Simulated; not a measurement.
Data:

```xyz
2
Lattice="0.0000 2.5169 2.8305 2.5169 0.0000 2.8305 2.5169 2.5169 0.0000" Properties=species:S:1:pos:R:3 pbc="T T T"
Sr     0.0000     0.0000     0.0000
O      2.5169     2.5169     2.8305
```

Computed with PBE, rigid bands (plane waves, PAW, scalar-relativistic). Condition of this run: uniaxial stress along [001] of -9 GPa (compression positive) (the target of the relaxation). Geometry: cell and atoms relaxed with PBEsol, then loaded as said.

**Question.** What conductivity effective mass do dilute holes have at 300 K?

**Answer.** 0.83 (x), 0.83 (y), 11.1 (z) mₑ.

**Question.** Predict the electron conductivity mass (n e² τ/σ) at 300 K, by direction if it differs.

**Answer.** 0.59 (x), 0.59 (y), 0.46 (z) mₑ.

**Question.** And the band gap?

**Answer.** 3.18 eV at this level; semilocal functionals usually fall short of the measured gap.

Rigid bands, one relaxation time for all states, no polarons. Spin-orbit coupling is left out; where it splits the top of the valence band it changes the hole mass and lowers the gap by about a third of the splitting. Geometry: cell and atoms relaxed with PBEsol.
